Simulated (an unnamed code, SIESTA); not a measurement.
# SrIr2 (P1, 6 atoms in the cell) computed with different codes at matched settings

Self-consistent single point, at a second geometry (atoms moved at random). First geometry:

```
CELL_PARAMETERS angstrom
      0.00000     3.82390     3.82390
      3.82390     0.00000     3.82390
      3.82390     3.82390     0.00000
ATOMIC_POSITIONS crystal
  Sr 0.25000 0.25000 0.25000
  Sr 0.00000 0.00000 0.00000
  Ir 0.62500 0.12500 0.62500
  Ir 0.62500 0.62500 0.62500
  Ir 0.12500 0.62500 0.62500
  Ir 0.62500 0.62500 0.12500
```

Second geometry:
```
SrIr2
1.0
    0.00000     3.82390     3.82390
    3.82390     0.00000     3.82390
    3.82390     3.82390     0.00000
Sr Ir
2 4
Direct
  0.24649   0.23691   0.25370
  0.99689   0.99963   0.00973
  0.64915   0.11602   0.60971
  0.62115   0.63059   0.62116
  0.11233   0.64080   0.63124
  0.62399   0.62605   0.12446
```

Shared settings, as the unnamed code writes them: kpoints.mp_grid.grid = 9 9 9; scf.occupations.method = gaussian; scf.occupations.width = 0.136 eV. Potentials and cutoffs stand in the table.

| code | model | ΔF from the first geometry (meV/atom) | pressure (GPa) | largest force (eV/Å) | cutoff |
|---|---|---|---|---|---|
| SIESTA | LDA PW92, numerical atomic orbitals DZP, PseudoDojo LDA standard norm-conserving potentials (rewritten from UPF to PSML) | 31.4 | -1.26 | 1.636 | grid 350 Ry |
| unnamed code | LDA (PW92), PAW files made with PBE | 19.4 | -3.36 | 1.007 | 420 eV |

Size of the force on each atom (eV/Å): Sizes of forces hide their directions.

```csv
code,Sr1,Sr2,Ir3,Ir4,Ir5,Ir6
SIESTA,1.199,0.703,1.636,0.819,1.351,0.732
unnamed code,0.849,0.482,1.007,0.619,0.833,0.545
```

On the unnamed code's run: spin-orbit coupling is off. Spin polarisation is off.

The spread over the programs that give each value: ΔF from the first geometry within 12.0 meV/atom; pressure within 2.10 GPa; largest force within 0.629 eV/Å.

SIESTA uses small atom-centred bases, whose incompleteness enters pressures, forces and empty levels differently from a plane-wave cutoff. The unnamed code's pressure is given at a fixed set of plane waves, as the other plane-wave codes print theirs.

The starting cell comes from a database of computed structures (which also holds hypothetical and non-ambient phases and stackings), without a prior relaxation at this level. Its lattice was rescaled by a random factor within 2.5 % of one. For this run, on top of that: atoms moved at random.

Keys are those of the unnamed code.
